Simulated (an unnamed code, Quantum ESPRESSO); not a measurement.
An unnamed-code input for a self-consistent single point of TiS (P-6m2, 2 atoms in the cell) (DFT, PBEsol+U, plane waves, PAW files made with PBE):

Unnamed-code input:
```yaml
crystal:
  lattice:
    - [3.26717000, 0.00000000, 0.00000000]
    - [-1.63358500, 2.82945200, 0.00000000]
    - [0.00000000, 0.00000000, 3.21706000]
  atoms:
    - { symbol: Ti, position: [0.66666700, 0.33333300, 0.00000000] }
    - { symbol: S, position: [0.00000000, 0.00000000, 0.50000000] }
kpoints:
  mp_grid: { grid: [12, 12, 10] }
hamiltonian:
  xc: pbesol
  pseudopotentials: { paw: { folder: ./paw }, kind: paw }
  hubbard:
    sites:
      - { species: Ti, l: d, u_eff: 2.0 }
    projectors: ortho-atomic
scf:
  occupations: { method: gaussian, width: 0.2 }
output:
  forces: true
  eigenvalues: true
  stress: true
```

**Question.** Translate this input to Quantum ESPRESSO.

**Answer.** A close input, though not an exact translation: it uses plain atomic Hubbard projectors, where the unnamed-code input has orthogonalised ones (`HUBBARD {ortho-atomic}` would keep those):

```fortran
&control
   calculation = 'scf'
   prefix = 'scf'
   outdir = './tmp'
   pseudo_dir = './'
   tprnfor = .true.
   tstress = .true.
/
&system
   ibrav = 0
   nat = 2
   ntyp = 2
   ecutwfc = 50
   ecutrho = 400
   occupations = 'smearing'
   smearing = 'gauss'
   degauss = 0.0147
/
&electrons
   conv_thr = 1.0d-9
   mixing_beta = 0.7
/
ATOMIC_SPECIES
Ti    47.8670  ti_pbesol_v1.4.uspp.F.UPF
S     32.0600  s_pbesol_v1.4.uspp.F.UPF
CELL_PARAMETERS angstrom
   3.26716987     0.00000000     0.00000000
  -1.63358494     2.82945211     0.00000000
   0.00000000     0.00000000     3.21706000
ATOMIC_POSITIONS alat
Ti    0.50000000    0.28867514    0.00000000
S     0.00000000    0.00000000    0.49233130
K_POINTS automatic
12 12 10  0 0 0
HUBBARD {atomic}
U Ti-3d 2
```

Basis, cutoffs, solver keys and any potentials are the target program's own. This input uses DFT, PBEsol+U, plane waves, GBRV 1.5 ultrasoft (PBESOL) pseudopotentials. Both were run as printed, so with different Hubbard projectors as well as different potentials: pressure -3.00 GPa in the unnamed code and -2.02 in Quantum ESPRESSO. The unnamed code's pressure is the one without its finite-basis correction.

On the unnamed code: the starting cell comes from a database of computed structures (which also holds hypothetical and non-ambient phases and stackings), without a prior relaxation at this level. Spin polarisation is off, so a magnetic state, if there is one, cannot be reached. The U value is a test value, and with U on an open shell several self-consistent states can exist.

On Quantum ESPRESSO: the starting cell comes from a database of computed structures (which also holds hypothetical and non-ambient phases and stackings), without a prior relaxation at this level. Spin polarisation is off, so a magnetic state, if there is one, cannot be reached. The U value is a test value, and with U on an open shell several self-consistent states can exist.
